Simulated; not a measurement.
The reference is AlAs in the zinc blende structure (space group F-43m, No. 216; a = 5.674 Å). Axes: x, y, z lie along the cube axes.

It is then changed as follows: tensor shear ε_yz = −0.72 % (engineering shear γ = -0.0144); the atoms relax in the strained cell.

Levels (PAW, earlier PAW set): PBEsol (420 eV, no SOC); r2SCAN (500 eV, scalar-relativistic without spin-orbit coupling); HSE06 (420 eV, no spin-orbit coupling); PBEsol+SOC (420 eV, with spin-orbit coupling); HSE06+SOC (420 eV, noncollinear with spin-orbit coupling).

One geometry, relaxed with PBEsol, under each level:

The valence-band top lists the three highest levels at Γ (Kramers pairs under SOC), from the VBM.

| level | band gap | lowest conduction level above the VBM at special points | valence-band top at Γ | pressure |
|---|---|---|---|---|
| PBEsol | 1.27 eV | X 1.27 eV; T 1.28 eV; Γ 1.84 eV; R 1.93 eV | 0.00, -0.06, -0.12 eV | 0.01 GPa |
| r2SCAN | 1.73 eV | X 1.73 eV; T 1.75 eV; Γ 2.57 eV; R 2.50 eV | – | 0.09 GPa |
| HSE06 | 2.01 eV | X 2.01 eV; T 2.03 eV; Γ 2.82 eV | – | – |
| PBEsol+SOC | 1.19 eV | X 1.19 eV; T 1.21 eV; Γ 1.77 eV; R 1.86 eV | 0.00, -0.07, -0.35 eV | 0.01 GPa |
| HSE06+SOC | 1.93 eV | X 1.93 eV; T 1.94 eV; Γ 2.74 eV | 0.00, -0.07, -0.37 eV | – |

Single points use the geometry relaxed with PBEsol. Their cutoffs differ, which shifts pressures a little. HSE06 gaps are upper bounds (no full band path). The spin-orbit shifts are approximate. No phonon test of stability was made. Labels are those of the standard path for the cell's own space group.
